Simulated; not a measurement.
The work function (top / bottom face where they differ) in a series of structures.

Cell A: a slab of Os (hcp, P6₃/mmc) cut along (0001), 8 atoms, hexagonal cell of 2.75 Å (6.6 Å²), symmetry P-3m1 within 0.02 Å, 15.1 Å thick under 16 Å of vacuum, in-plane vectors held at the crystal's; planes from bottom to top: Os × 8; all atoms within 0.5 Å of the crystal's sites, in a cell too small to show a reconstruction; spin state with PBE: run without spin, k-point mesh 19×19×1.
```xyz
8
Lattice="2.7546 0.0000 0.0000 -1.3773 2.3855 0.0000 0.0000 0.0000 31.2147" Properties=species:S:1:pos:R:3 pbc="T T T"
Os     0.0000     1.5904     8.0686
Os     1.3773     0.7952    10.1617
Os     0.0000     1.5904    12.3396
Os     1.3773     0.7952    14.5267
Os     0.0000     1.5904    16.6880
Os     1.3773     0.7952    18.8751
Os     0.0000     1.5904    21.0530
Os     1.3773     0.7952    23.1461
```

Cell B: a slab of Os (hcp, P6₃/mmc) cut along (1 0 -1 0), 10 atoms, rectangular cell of 2.75 × 4.35 Å (12.0 Å²), symmetry Pmmn within 0.02 Å, 10.1 Å thick under 16 Å of vacuum, in-plane vectors held at the crystal's; planes from bottom to top: Os × 10; all atoms within 0.5 Å of the crystal's sites, in a cell too small to show a reconstruction; spin state with PBE: run without spin, k-point mesh 17×11×1.
```
CELL_PARAMETERS angstrom
      2.75459     0.00000     0.00000
      0.00000     4.34706     0.00000
      0.00000     0.00000    26.33738
ATOMIC_POSITIONS crystal
  Os 0.00000 0.25000 0.30860
  Os 0.50000 0.75000 0.33372
  Os 0.50000 0.25000 0.39442
  Os 0.00000 0.75000 0.42382
  Os 0.00000 0.25000 0.48509
  Os 0.50000 0.75000 0.51491
  Os 0.50000 0.25000 0.57618
  Os 0.00000 0.75000 0.60558
  Os 0.00000 0.25000 0.66628
  Os 0.50000 0.75000 0.69140
```

Plane-wave PAW calculations with the program, its PAW set soft_1, cutoff 420 eV, 500 eV for r2SCAN. The structures are at rest with PBE, within the held lattices; other levels are single points on them. Neutral cells; Fermi-Dirac smearing of at most 0.10 eV in the solids, energies taken to zero width. The lattices are those relaxed with PBE, so at other levels the solids can be strained, which adds to the spread. No structure search was made; lower ones may exist. The runs are scalar-relativistic, without spin-orbit coupling. No correction for cell size. A dispersion term ran beside these levels; it doesn't touch the electrons. Vacuum level less Fermi level; the slabs are metallic.

### Question
What does r2SCAN give for the work function (top / bottom face where they differ) of each cell (eV)?

### Answer
```json
[
 {"system": "A", "r2SCAN": "5.33"},
 {"system": "B", "r2SCAN": "5.11"}
]
```

With r2SCAN the top face's value of A exceeds that of B by 0.22 eV.

### Question
And at the other levels?

### Answer
| system | PBE |
|---|---|
| A | 5.28 |
| B | 5.08 |

With PBE the top face's value of A exceeds that of B by 0.2 eV.
